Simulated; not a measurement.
The reference is PtS2 in the CdI2 type structure (space group P-3m1, No. 164; a = 3.584 Å, c = 4.656 Å; layered, stacked along the Cartesian z axis).

The change: hydrostatic tension (pressure −1 GPa).

Levels (PAW): PBE-D3(BJ) (420 eV, scalar-relativistic without spin-orbit coupling); r2SCAN (500 eV, without spin-orbit coupling).

The geometry is relaxed with PBE-D3(BJ).

| Item | Result |
|---|---|
| PBE-D3(BJ) band gap | 0.25 eV |
| PBE-D3(BJ) smallest direct gap | 0.75 eV |
| PBE-D3(BJ) hole mass | 0.35 mₑ along c, 0.77 mₑ across (at Γ) |

Task: What does r2SCAN give at this geometry for the band gap, smallest direct gap and hole mass?

Result: The band gap increases by 0.13 eV to 0.38 eV; the smallest direct gap rises by 0.16 eV, from 0.75 eV to 0.91 eV; the hole mass becomes 0.36 mₑ along c, 0.71 mₑ across (at Γ) (PBE-D3(BJ): 0.35 mₑ along c, 0.77 mₑ across (at Γ)).

Single points use the geometry relaxed with PBE-D3(BJ). Their cutoffs differ, which shifts pressures a little. Spin-orbit coupling, missing from the scalar runs, can matter with Pt. Load acts through the strain it causes; cell and atoms are relaxed under it. Masses are band curvatures over ±0.01 Å⁻¹ around the edge. No phonon test of stability was made. All final runs are without spin polarisation. The zero or small gap of PtS2 can change with the level of theory.
